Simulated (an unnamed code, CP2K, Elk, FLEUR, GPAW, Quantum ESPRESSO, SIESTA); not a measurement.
# Code comparison for SiC (P6_3mc, 4 atoms in the cell)

Self-consistent single point.

```yaml
crystal:
  lattice:
    - [3.02065, 0.00000, 0.00000]
    - [-1.51032, 2.61596, 0.00000]
    - [0.00000, 0.00000, 4.95847]
  atoms:
    - { symbol: Si, position: [0.33333, 0.66667, 0.49960] }
    - { symbol: Si, position: [0.66667, 0.33333, 0.99960] }
    - { symbol: C, position: [0.33333, 0.66667, 0.87540] }
    - { symbol: C, position: [0.66667, 0.33333, 0.37540] }
```

All programs got the same cell, k-point mesh and kind of occupations (some realise fixed ones as a very narrow smearing) (in the unnamed code's words: kpoints.mp_grid.grid = 13 13 7; scf.occupations.method = fixed); potentials, basis and cutoffs are each program's usual ones.

| code | model | largest force (eV/Å) | gap on the mesh (eV) | k-points | cutoff |
|---|---|---|---|---|---|
| Quantum ESPRESSO | PBE, GBRV 1.5 ultrasoft (PBE) pseudopotentials | 0.013 | 2.283 | 84 | 40 Ry |
| SIESTA | GGA PBE, numerical atomic orbitals DZP, PseudoDojo PBE standard norm-conserving potentials (rewritten from UPF to PSML) | 0.070 | 2.259 | 592 | grid 300 Ry |
| Elk | PBE, all-electron FP-LAPW, Elk's shipped species files, default APW+lo basis | – | 2.287 | 147 | rgkmax 7 |
| FLEUR | PBE, all-electron FLAPW (FLEUR), scalar-relativistic valence | – | 2.280 | 84 | Kmax 4.6 1/bohr |
| unnamed code | PBE, default PAW files | 0.012 | 2.277 | 84 | 420 eV |
| GPAW | PBE, GPAW PAW datasets PBE (gpaw-data 1.0.1) | 0.020 | 2.264 | 84 | 950 eV |
| CP2K | PBE, GPW, DZVP-MOLOPT-SR-GTH basis, GTH-PBE potentials (GTH_POTENTIALS) | 0.023 | 2.345 | 592 | grid 400 Ry |

A dash marks a value that a program does not give, or that is left out as unsure.

Gaps are read on the mesh. Another mesh or the band path gives a smaller gap, so these values are not converged in the mesh.

The spread over the programs that give each value: largest force within 0.058 eV/Å; gap on the mesh within 0.086 eV.

The starting cell comes from a database of computed structures (which also holds hypothetical and non-ambient phases and stackings), without a prior relaxation at this level. Its lattice was rescaled by a random factor within 2.5 % of one. On the unnamed code's run: In the base run, with a pressure of about 17 GPa the cell is away from its equilibrium volume at this level. Another mesh or the band path of this cell gives a smaller gap, so this value is not converged in the mesh.

Question: Why do the programs differ, and what cannot be compared?

Answer: Differences of this kind can come from the potentials, where these differ, and from what each basis and cutoff leave unconverged. The zero of total energies and Fermi levels follows the potentials and each program's conventions, so they are not compared here. SIESTA and CP2K use small atom-centred bases, whose incompleteness enters pressures, forces and empty levels differently from a plane-wave cutoff. Elk and FLEUR treat all electrons, but the usual bases taken here (sphere radii, linearisation, local orbitals, empty states) were not tested for convergence, so the values are no reference for the others. The programs reduce the same mesh by symmetry to different extents, which changes the work and not the result.

Left out of this page: ABINIT (with a known weakness of the program).

The unnamed code is a program for electronic structure.

Keys are those of the unnamed code.
